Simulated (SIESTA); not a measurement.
SIESTA is run on YSi2Ir2 (I4/mmm, 5 atoms in the cell), and the run fails. The aim is a self-consistent single point with DFT, GGA PBEsol, numerical atomic orbitals DZP, PseudoDojo PBEsol standard norm-conserving potentials (rewritten from UPF to PSML).

Cell that was meant: a = 5.7870 Å, b = 5.7870 Å, c = 5.7870 Å, α = 137.56°, β = 137.56°, γ = 61.58°.

Part of the input:

```

XC.functional                GGA
XC.authors                   PBEsol
PAO.BasisSize                DZVP
PAO.EnergyShift              0.01 Ry
MeshCutoff                   400 Ry
%block kgrid.MonkhorstPack
```

The program printed (abridged):

```
reinit: Reading from file input.fdf

reinit: System Name: Y(SiIr)2
reinit: System Label: Y(SiIr)2

size_name: Incorrect basis-size option specified, active options are:
  SZ or MINIMAL
  SZP, SZSP, SZ1P, SZP1
  DZ
  DZP, DZSP, DZP1, DZ1P or STANDARD
  DZDP, DZP2, DZ2P
  TZ
  TZP, TZSP, TZP1, TZ1P
  TZDP, TZP2, TZ2P
  TZTP, TZP3, TZ3P

Stopping Program from Node:    0
Stopping Program from Node:    0
```

Question: Read the log: what does the program object to, and what is the fix?

Answer: The fault is the value DZVP of PAO.BasisSize, which the program does not know. The key takes a closed list of words, and names differ between codes. To fix it, use one of the words that the key accepts, here DZP. The program stopped before any SCF iteration.

The sound input it was made from differs as follows (other fixes are possible):
```diff
-PAO.BasisSize                DZVP
+PAO.BasisSize                DZP
```

With that input, the run converged in 12 iterations: free energy E − TS -7592.7978 eV; Fermi level (on the code's own zero) -3.95 eV; pressure -5.61 GPa; largest force (vector length) 0.267 eV/Å (DFT, GGA PBEsol, numerical atomic orbitals DZP, PseudoDojo PBEsol standard norm-conserving potentials (rewritten from UPF to PSML)).

On the sound input: the starting cell comes from a database of computed structures (which also holds hypothetical and non-ambient phases and stackings), without a prior relaxation at this level. In this cell Si sits on the 4d sites and Ir on the 4e sites, the reverse of the usual ThCr2Si2-type order (transition metal on 4d, Si on 4e), so the energy, force and pressure are those of a hypothetical site-swapped structure. Spin polarisation is off. Values carry the incompleteness of an atom-centred basis. With a pressure of about -6 GPa the cell is away from its equilibrium volume at this level.
